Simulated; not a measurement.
The reference is Cu in the fcc (Cu type) structure (space group Fm-3m, No. 225; a = 3.6299 Å; relaxed with 0.1 eV smearing). Axes: x, y, z lie along the cube axes.

(Cell as relaxed with PBE.)

Levels (PAW): PBE (420 eV, no spin-orbit coupling); r2SCAN (500 eV, spin-orbit coupling left out).

Each level relaxes its own structure.

```tsv
base	PBE	r2SCAN
volume per atom	11.96 Å³	11.44 Å³
lattice parameter a	3.630 Å	3.577 Å
band gap	zero	zero
```

One thing is altered: tensor shear ε_xy = −0.58 % (engineering shear γ = -0.0116), atoms relaxed at fixed cell.

```csv
quantity,PBE,r2SCAN
shortest interatomic distance,2.552 Å,…
"pressure (mean of the normal stresses, compression positive)",0.0 GPa,…
```

Question: What does r2SCAN give?

Answer: 
- shortest interatomic distance, r2SCAN: 2.514 Å
- pressure (mean of the normal stresses, compression positive), r2SCAN: 0.0 GPa

PBE's shortest interatomic distance lies 0.0373 Å above r2SCAN's (1.5 %); the two agree on the pressure. Neither level is exact; r2SCAN is the comparison here, not a measurement.

The cells carry an imposed strain or load. Stability against distortions was not tested. All final runs are without spin polarisation.
